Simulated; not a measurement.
The parent structure is BaHfO3 in the cubic perovskite structure (space group Pm-3m, No. 221; a = 4.158 Å).

The change: every lattice vector is stretched by 5.96 %, atoms relaxed at fixed cell.

Levels (PAW): PBEsol (420 eV, scalar-relativistic without spin-orbit coupling); r2SCAN (500 eV, spin-orbit coupling left out); HSE06 (420 eV, no SOC).

At the geometry relaxed with PBEsol, these levels gave the following band gaps, in shuffled order: (a) 3.21 eV, (b) 4.76 eV, (c) 3.78 eV.

Question: Match each gap to its level.

Answer: (a) PBEsol; (b) HSE06; (c) r2SCAN.

Single points use the geometry relaxed with PBEsol. The hybrid gap comes from the SCF mesh plus the semilocal run's edge points and a few special points and is an upper bound. With Hf present, leaving out spin-orbit coupling can change the band edges. The cells carry an imposed strain or load. Whether these cells are dynamically stable was not tested. The base started in P4mm and relaxed to Pm-3m at this level.
